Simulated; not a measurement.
AlAs 24R (hcchhhhh) (a stacking that need not occur in nature), space group R3m.

```
CELL_PARAMETERS angstrom
      4.04376     0.00000     0.00000
     -2.02188     3.50200     0.00000
      0.00000     0.00000    79.62571
ATOMIC_POSITIONS crystal
  Al 0.00000 0.00000 0.00010
  As 0.00000 0.00000 0.03135
  Al 0.66667 0.33333 0.04174
  As 0.66667 0.33333 0.07290
  Al 0.33333 0.66667 0.08329
  As 0.33333 0.66667 0.11445
  Al 0.00000 0.00000 0.12492
  As 0.00000 0.00000 0.15618
  Al 0.33333 0.66667 0.16663
  As 0.33333 0.66667 0.19787
  Al 0.00000 0.00000 0.20833
  As 0.00000 0.00000 0.23957
  Al 0.33333 0.66667 0.25003
  As 0.33333 0.66667 0.28127
  Al 0.00000 0.00000 0.29173
  As 0.00000 0.00000 0.32297
  Al 0.33333 0.66667 0.33343
  As 0.33333 0.66667 0.36469
  Al 0.00000 0.00000 0.37507
  As 0.00000 0.00000 0.40623
  Al 0.66667 0.33333 0.41663
  As 0.66667 0.33333 0.44778
  Al 0.33333 0.66667 0.45825
  As 0.33333 0.66667 0.48951
  Al 0.66667 0.33333 0.49996
  As 0.66667 0.33333 0.53120
  Al 0.33333 0.66667 0.54166
  As 0.33333 0.66667 0.57290
  Al 0.66667 0.33333 0.58336
  As 0.66667 0.33333 0.61461
  Al 0.33333 0.66667 0.62507
  As 0.33333 0.66667 0.65631
  Al 0.66667 0.33333 0.66677
  As 0.66667 0.33333 0.69802
  Al 0.33333 0.66667 0.70840
  As 0.33333 0.66667 0.73956
  Al 0.00000 0.00000 0.74996
  As 0.00000 0.00000 0.78112
  Al 0.66667 0.33333 0.79159
  As 0.66667 0.33333 0.82284
  Al 0.00000 0.00000 0.83329
  As 0.00000 0.00000 0.86454
  Al 0.66667 0.33333 0.87499
  As 0.66667 0.33333 0.90624
  Al 0.00000 0.00000 0.91670
  As 0.00000 0.00000 0.94794
  Al 0.66667 0.33333 0.95840
  As 0.66667 0.33333 0.98964
```

The numbers are results of PBE (plane waves to 420 eV, PAW), not measurements. Scalar-relativistic, without spin–orbit coupling; PBE gaps are too small against experiment. Its k-point mesh 9×9×1, Fermi–Dirac width 0.01 eV.

**Question.** List the levels next to the gap at Γ of this cell's own (folded) zone, from the top of the valence band (the table ends after a fixed count of bands, which can cut a degenerate set).

**Answer.** 
| band | E − E_v (eV) |
|---|---|
| v4 | -0.017 |
| v3 | -0.017 |
| v2 | 0.000 |
| v1 | 0.000 |
| c1 | 1.741 |
| c2 | 1.751 |
| c3 | 1.751 |
| c4 | 1.780 |
